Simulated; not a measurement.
A 48-atom cell of Mn on the Mo site in monolayer 1H MoS2, charge 0, off equilibrium (a step of a relaxation). Level of theory: PBE, PAW (plane waves to 420 eV). 3×3×1 Γ-centred k-points, spin-polarised from a moment of 1 μB. The relaxation began from host sites, with small random moves.

```
48
Lattice="12.739 0.000 0.000 -6.369 11.032 0.000 0.000 0.000 20.000" Properties=species:S:1:pos:R:3 pbc="T T T"
Mn    -0.011     1.900     9.991
S      1.476     0.948    11.472
S      1.489     0.954     8.513
Mo    -1.585     4.612     9.997
S     -0.006     3.612    11.511
S     -0.001     3.616     8.486
Mo    -3.171     7.365     9.994
S     -1.580     6.450    11.563
S     -1.578     6.444     8.427
Mo    -4.776    10.071     9.986
S     -3.183     9.203    11.570
S     -3.173     9.197     8.416
Mo     3.163     1.835     9.999
S      4.763     0.925    11.560
S      4.762     0.925     8.433
Mo     1.597     4.584    10.002
S      3.178     3.663    11.565
S      3.180     3.664     8.428
Mo     0.012     7.357     9.993
S      1.602     6.423    11.555
S      1.599     6.417     8.432
Mo    -1.598    10.119     9.996
S      0.004     9.201    11.553
S      0.003     9.201     8.435
Mo     6.367     1.837     9.996
S      7.980     0.921    11.550
S      7.977     0.923     8.440
Mo     4.774     4.579     9.997
S      6.371     3.673    11.561
S      6.368     3.671     8.431
Mo     3.197     7.338     9.991
S      4.783     6.417    11.557
S      4.780     6.410     8.427
Mo     1.602    10.110     9.993
S      3.200     9.185    11.550
S      3.201     9.186     8.435
Mo     9.582     1.851     9.995
S     11.243     0.956    11.495
S     11.232     0.952     8.489
Mo     7.964     4.595     9.995
S      9.565     3.675    11.564
S      9.574     3.686     8.431
Mo     6.370     7.338     9.989
S      7.969     6.439    11.555
S      7.974     6.432     8.434
Mo     4.807    10.085     9.997
S      6.379     9.173    11.564
S      6.366     9.174     8.417
```

Q: Which atoms (counted from 1) feel the largest forces, and how much energy is released by the end of this relaxation?

A: 
| atom | Fx | Fy | Fz | size (eV/Å) |
|---|---|---|---|---|
| Mn1 | 0.03 | 0.27 | 0.01 | 0.27 |
| Mo10 | -0.20 | -0.17 | 0.05 | 0.27 |
| Mo46 | -0.10 | -0.23 | -0.06 | 0.26 |
Relaxation lowers the energy by 0.035 eV.
